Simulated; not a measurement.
Consider a 32-atom cell of Ga(As,Sb) started in the zinc blende structure, site fractions As 0.625, Sb 0.375, short-range order -0.02 in the first shell of the mixed sites (0 is random, a negative value favours unlike neighbours), space group C2 at the end. Its start:

```yaml
crystal:
  lattice:
    - [-5.92581, 5.92591, 5.92472]
    - [5.92581, -5.92607, 5.92488]
    - [5.92581, 5.92607, -5.92488]
  atoms:
    - { symbol: Ga, position: [0.98714, 0.23767, 0.73909] }
    - { symbol: Ga, position: [0.00000, 0.50032, 0.50032] }
    - { symbol: Ga, position: [0.01286, 0.75195, 0.25054] }
    - { symbol: Ga, position: [0.25061, 0.99925, 0.75027] }
    - { symbol: Ga, position: [0.00000, 0.98853, 0.98853] }
    - { symbol: Ga, position: [0.24941, 0.24873, 0.51061] }
    - { symbol: Ga, position: [0.23686, 0.49866, 0.24878] }
    - { symbol: Ga, position: [0.48708, 0.73805, 0.75187] }
    - { symbol: Ga, position: [0.23809, 0.74889, 0.98648] }
    - { symbol: Ga, position: [0.50000, 0.01344, 0.51344] }
    - { symbol: Ga, position: [0.51292, 0.26480, 0.25097] }
    - { symbol: Ga, position: [0.74939, 0.49966, 0.74864] }
    - { symbol: Ga, position: [0.50000, 0.48932, 0.98932] }
    - { symbol: Ga, position: [0.76191, 0.74839, 0.51080] }
    - { symbol: Ga, position: [0.76314, 0.01192, 0.26180] }
    - { symbol: Ga, position: [0.75059, 0.26120, 0.99932] }
    - { symbol: Sb, position: [0.24396, 0.49481, 0.99172] }
    - { symbol: As, position: [0.24136, 0.74924, 0.74175] }
    - { symbol: As, position: [0.24679, 0.00040, 0.50506] }
    - { symbol: As, position: [0.49774, 0.24369, 0.99240] }
    - { symbol: Sb, position: [0.25000, 0.24712, 0.25269] }
    - { symbol: As, position: [0.50226, 0.49466, 0.74595] }
    - { symbol: Sb, position: [0.50200, 0.75265, 0.50467] }
    - { symbol: Sb, position: [0.75000, 0.00269, 0.99713] }
    - { symbol: Sb, position: [0.49800, 0.00267, 0.25065] }
    - { symbol: As, position: [0.75321, 0.25827, 0.75361] }
    - { symbol: As, position: [0.75864, 0.50039, 0.50788] }
    - { symbol: As, position: [0.99290, 0.74232, 0.99536] }
    - { symbol: Sb, position: [0.75604, 0.74776, 0.25085] }
    - { symbol: As, position: [0.00710, 0.00246, 0.74942] }
    - { symbol: As, position: [0.00564, 0.25904, 0.50668] }
    - { symbol: As, position: [0.99436, 0.50105, 0.25340] }
```

The mixing enthalpy is taken against the end members in the zinc blende type, relaxed in the same cell and mesh.

Level of theory: PBE (plane waves to 420 eV, PAW). No spin–orbit coupling; with elements this heavy it can move edges by tenths of an eV. Its k-point mesh 3×3×3, Fermi–Dirac width 0.01 eV.

```tsv
end member	weight	volume per atom (Å³)	PBE gap (eV)
GaAs	0.625	23.70	0.16
GaSb	0.375	30.08	0.00
```

Task: Predict the alloy's volume, bond lengths, mixing enthalpy and gap.

Result: 
```
Quantity                                                                                                Value
----------------------------------------------------------  -------------------------------------------------
volume per atom                                                                                      25.96 Å³
As–Ga bonds                                                      2.512 Å on average, from 2.478 to 2.548 (40)
Ga–Sb bonds                                                      2.657 Å on average, from 2.637 to 2.686 (24)
mixing enthalpy per site of the mixed sublattice                                                       39 meV
departure of the mean lattice parameter from Vegard's line  under 0.15 %, inside the noise of the relaxations
PBE gap over the mesh and listed points off it                                            closed or nearly so
```
